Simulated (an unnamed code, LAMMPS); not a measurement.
## Si sphere of 87 atoms, radius 0.80 nm, coherent in Ge, 6x6x6 cubic cells at the host's lattice parameter

Cell 34.56 × 34.56 × 34.56 Å, Si87Ge1641, 1728 atoms. Prepared with Tersoff's 1989 multicomponent potential (SiCGe.tersoff) run with LAMMPS: minimisation of the atoms' positions. The cell is the same at both levels and held fixed. It stretches the classical crystal (pressure −4.1 GPa) far more than the PBE one (−0.5 GPa), so part of the difference between the structures comes from this strain. 

That structure was relaxed on with PBE, support functions at accuracy medium on the grid of 370 eV (unnamed code). Basis: localised support functions (accuracy medium) on a full density matrix. k-points: zone centre alone; occupations: Fermi-Dirac, 0.010 eV; spin polarisation not allowed. Spin-orbit coupling is left out.

Question: What does DFT change in the classical structure?

Answer: The energy falls by 0.7 meV an atom over 3 steps; atoms move by 0.019 Å root mean square, 0.06 Å at most.
```tsv
quantity	classical minimum	after DFT steps
4-fold atoms (%)	100.0	100.0
spread of bond angles (°)	0.5	0.7
energy over the crystal(s), each by its own level (eV/atom)	0.006	0.003
```
